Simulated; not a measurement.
```cif
data_Ge2O4
_chemical_formula_sum 'Ge2 O4'
_space_group_name_H-M_alt 'P 1'
_space_group_IT_number 1
_cell_length_a 4.42795
_cell_length_b 4.42795
_cell_length_c 2.88421
_cell_angle_alpha 90.000
_cell_angle_beta 90.000
_cell_angle_gamma 90.000
loop_
_space_group_symop_operation_xyz
  'x, y, z'
loop_
_atom_site_label
_atom_site_type_symbol
_atom_site_fract_x
_atom_site_fract_y
_atom_site_fract_z
_atom_site_occupancy
Ge1 Ge 0.50000 0.50000 0.50000 1
Ge2 Ge 0.00000 0.00000 0.00000 1
O1 O 0.69369 0.69369 0.00000 1
O2 O 0.30631 0.30631 0.00000 1
O3 O 0.80631 0.19369 0.50000 1
O4 O 0.19369 0.80631 0.50000 1
```

Levels: band masses from r2SCAN, rigid bands; dielectric response from the program with LDA.

**Question.** Estimate the Fröhlich constant of the electrons, and say whether a simple formula for weak or strong coupling can give their polar-limited mobility at 300 K.

**Answer.** electrons: mass 0.26 mₑ, α = 1.03, intermediate coupling to a stiff mode, where neither simple mobility formula holds (ε∞ 4.3, static ε 13.2, LO 82 meV).

Model: isotropic Fröhlich coupling of one parabolic band to one effective longitudinal optical (LO) phonon, from the dielectric constants and phonon modes at the zone centre, chosen so that α equals the sum over the polar modes. Acoustic, nonpolar, intervalley and impurity scattering are left out, and they lower the mobility further; with several valleys or bands the averaged mass is a rough stand-in. Semilocal functionals tend to overestimate ε∞, which makes α low and the mobility high.
